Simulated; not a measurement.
This input is the reference run, Ag2O (space group Pn-3m, No. 224), computed with PBE/PAW, scalar-relativistic without spin-orbit coupling:

Input:
```yaml
crystal:
  lattice:
    - [4.8123861136, 0, 0]
    - [0, 4.8123861136, 0]
    - [0, 0, 4.8123861136]
  atoms:
    - { symbol: Ag, position: [0.75, 0.25, 0.75] }
    - { symbol: Ag, position: [0.25, 0.75, 0.75] }
    - { symbol: Ag, position: [0.75, 0.75, 0.25] }
    - { symbol: Ag, position: [0.25, 0.25, 0.25] }
    - { symbol: O, position: [0, 0, 0] }
    - { symbol: O, position: [0.5, 0.5, 0.5] }
basis: { ecutwfc: 420, ecutrho_ratio: 4, xc_grid: 2, fft_grid_basis: typed }
kpoints: { mp_grid: { grid: [7, 7, 7] } }
hamiltonian:
  xc: pbe
  dispersion: none
  pseudopotentials: { kind: paw }
scf: { occupations: { method: fermi_dirac, width: 0.05 }, convergence: { dr2_threshold: 0.0000000006 } }
output: { forces: true, stress: true }
checkpoint: { write: state.ck, write_every: 1000 }
```

### Question
Write the input for this change: a pure shear with ε_xy = ε_yx = 0.0033; the atoms relax in the strained cell.

### Answer
Input:
```yaml
crystal:
  lattice:
    - [4.8123861136, 0.0158808742, 0]
    - [0.0158808742, 4.8123861136, 0]
    - [0, 0, 4.8123861136]
  atoms:
    - { symbol: Ag, position: [0.75, 0.25, 0.75] }
    - { symbol: Ag, position: [0.25, 0.75, 0.75] }
    - { symbol: Ag, position: [0.75, 0.75, 0.25] }
    - { symbol: Ag, position: [0.25, 0.25, 0.25] }
    - { symbol: O, position: [0, 0, 0] }
    - { symbol: O, position: [0.5, 0.5, 0.5] }
basis: { ecutwfc: 420, ecutrho_ratio: 4, xc_grid: 2, fft_grid_basis: typed }
kpoints: { mp_grid: { grid: [7, 7, 7] } }
hamiltonian:
  xc: pbe
  dispersion: none
  pseudopotentials: { kind: paw }
scf: { occupations: { method: fermi_dirac, width: 0.05 }, convergence: { dr2_threshold: 0.0000000006 } }
relax: { f_tol: 0.005, max_steps: 50 }
output: { forces: true, stress: true }
checkpoint: { write: state.ck, write_every: 1000 }
```
This is the input that was run.

Stability against distortions was not tested. No Hubbard U is applied, and correlation can decide whether such a compound is a metal. The final runs are not spin-polarised.
